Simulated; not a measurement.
Given:

```yaml
crystal:
  lattice:
    - [3.94984, 0.00000, 0.00000]
    - [0.00000, 2.82848, 2.83873]
    - [0.00000, -2.82848, 2.83873]
  atoms:
    - { symbol: Ba, position: [0.00000, 0.00365, 0.00365] }
    - { symbol: Ti, position: [0.50000, 0.51645, 0.51645] }
    - { symbol: O, position: [0.50000, 0.98141, 0.49034] }
    - { symbol: O, position: [0.50000, 0.49034, 0.98141] }
    - { symbol: O, position: [0.00000, 0.48804, 0.48804] }
```

The numbers are results of PBEsol with spin-orbit coupling, rigid bands (plane waves, PAW), not measurements. How the cell was made: cell and atoms relaxed with PBEsol.

### Question
Predict the electron conductivity mass (n e² τ/σ) at 300 K, by direction if it differs.

### Answer
0.56 (x), 1.45 (y), 1.08 (z) mₑ.

### Question
Predict the hole conductivity mass (n e² τ/σ) at 300 K, by direction if it differs.

### Answer
1.16 (x), 2.6 (y), 2.5 (z) mₑ.

### Question
And the band gap?

### Answer
2.14 eV at this level; semilocal functionals usually fall short of the measured gap.

Rigid bands, one relaxation time for all states, no polarons.

BaTiO3 (Amm2) is not the form stable at room temperature and pressure; it is a metastable, high-pressure, high- or low-temperature or hypothetical form.
